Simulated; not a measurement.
```
CELL_PARAMETERS angstrom
      5.68024     0.00000     0.00000
      0.00000     5.29381     0.00000
      0.00000     0.00000     6.39083
ATOMIC_POSITIONS crystal
  Al 0.99211 0.99671 0.00000
  N  0.97362 0.34912 0.00000
  Al 0.67456 0.49671 0.00000
  N  0.69304 0.84912 0.00000
  Zn 0.50854 0.99346 0.23249
  O  0.50791 0.38931 0.23239
  Zn 0.15813 0.49346 0.23249
  O  0.15876 0.88931 0.23239
  Zn 0.99621 0.00612 0.50000
  O  0.00596 0.38650 0.50000
  Zn 0.67045 0.50612 0.50000
  O  0.66070 0.88650 0.50000
  Zn 0.50854 0.99346 0.76751
  O  0.50791 0.38931 0.76761
  Zn 0.15813 0.49346 0.76751
  O  0.15876 0.88931 0.76761
```

Method: PBE (plane waves to 420 eV, PAW). Spin–orbit coupling is left out; PBE gaps are too small against experiment. Its k-point mesh 4×5×4, Fermi–Dirac width 0.01 eV.

### Question
This cell holds two materials in layers. Name them, and give its gap.

### Answer
A (11-20) superlattice of 1 layers of AlN and 3 of ZnO (both in the wurtzite type), in-plane lattice that of ZnO; the cell holds Al2N2Zn6O6.
- strain of bulk AlN held on this lattice, in plane and along the normal: +4.77 and +5.49 %, then -2.22 %
- PBE gap of the superlattice over the mesh and listed points off it: 0.99 eV
